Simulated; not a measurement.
Calculation: PBE (plane waves to 420 eV, PAW).

Electrostatic potential energy of an electron, averaged over planes parallel to the surface, in eV from the Fermi level, for a constructed model of the (0001) surface of wurtzite InN, from a spin-polarised start, In-terminated, 2x2 N adatom at T1 (bottom of the slab: 3 H on 4 bottom sites):

(z (Å), V (eV)): (3.85, 2.99); (4.15, 2.99); (4.44, 2.99); (4.74, 2.99); (5.04, 2.99); (5.33, 2.99); (5.63, 2.99); (5.93, 2.98); (6.22, 2.98); (6.52, 2.97); (6.81, 2.96); (7.11, 2.92); (7.41, 2.84); (7.70, 2.63); (8.00, 2.01); (8.30, 0.89); (8.59, 0.64); (8.89, -2.47); (9.19, -8.27); (9.48, -12.29); (9.78, -12.11); (10.07, -10.33); (10.37, -8.29); (10.67, -4.48); (10.96, -0.52); (11.26, 1.19); (11.56, 0.42); (11.85, -3.98); (12.15, -9.52); (12.44, -12.14); (12.74, -11.14); (13.04, -9.73); (13.33, -7.37); (13.63, -3.30); (13.93, 0.20); (14.22, 1.36); (14.52, -0.29); (14.81, -5.29); (15.11, -10.56); (15.41, -12.20); (15.70, -10.79); (16.00, -9.36); (16.30, -6.52); (16.59, -2.32); (16.89, 0.59); (17.19, 1.25); (17.48, -1.27); (17.78, -6.74); (18.07, -11.54); (18.37, -12.25); (18.67, -10.58); (18.96, -8.96); (19.26, -5.67); (19.56, -1.55); (19.85, 0.70); (20.15, 0.86); (20.44, -2.35); (20.74, -8.24); (21.04, -12.41); (21.33, -12.30); (21.63, -10.29); (21.93, -8.18); (22.22, -4.53); (22.52, -0.76); (22.81, 1.40); (23.11, 2.44); (23.41, 2.45); (23.70, 2.09); (24.00, 2.46); (24.30, 3.56); (24.59, 4.47); (24.89, 4.78); (25.19, 4.90); (25.48, 4.95); (25.78, 4.96); (26.07, 4.97); (26.37, 4.98); (26.67, 4.98); (26.96, 4.98); (27.26, 4.98); (27.56, 4.98); (27.85, 4.98); (28.15, 4.98)

Model: 44-atom slab, 15.6 Å thick at the start with caps and adatoms, 4x4x1 mesh, Fermi-Dirac 0.025 eV, dipole correction, 8 atoms held, the rest relaxed; start symmetry kept, larger cells not searched; spin-polarised from one start with parallel moments (other orders not tried), ending with about 1.4 μB a cell, a value that depends on the mesh; orders that need a larger cell were not tried, no spin-orbit, no U. The slab shows no gap over 0.04 eV on its mesh. It is one candidate, not shown to be the stable structure of the face.

Question: The surface cell has an area of 44.42 Å². What dipole along the normal does the step between the two vacuum levels imply?

Answer: the top vacuum level lies 1.99 eV above the bottom one; p = −ε₀ A ΔV (ε₀ = 0.005526 e/(V·Å)) gives -0.49 e·Å a cell.
